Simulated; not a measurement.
The reference is GaP in the zinc blende structure (space group F-43m, No. 216; a = 5.506 Å). Axes: x, y, z lie along the cube axes.

Level of theory: Kohn–Sham DFT with the PBE functional, run with PAW and 420 eV plane waves, no SOC.

Free-standing slabs (2 atom(s) a layer) normal to [110] with 15 Å of vacuum; in-plane cell held at bulk.

One change was made to it. Results:

```json
[
 {"quantity": "band gap", "base": "1.58 eV", "after": "1.05 eV"},
 {"quantity": "valence-band top at Γ (three highest levels, from the VBM)", "base": "0.00, 0.00, 0.00 eV", "after": "0.00, -0.33, -0.39 eV"},
 {"quantity": "shortest interatomic distance", "base": "4.505 bohr", "after": "4.426 bohr"},
 {"quantity": "smallest direct gap", "base": "1.58 eV", "after": "1.71 eV"}
]
```

Task: Which change produced these results?
A. 4 layers
B. 6 layers
C. 5 layers
D. 3 layers

Result: C, 5 layers. For comparison, the band gap in the other runs: 6 layers gives 1.19 eV; 4 layers gives 1.30 eV; 3 layers gives 0.51 eV.

Semilocal Kohn–Sham gaps tend to fall short of experiment. No phonon test of stability was made. The real GaP has an indirect gap at ambient pressure; PBE orders its close-lying valleys differently.
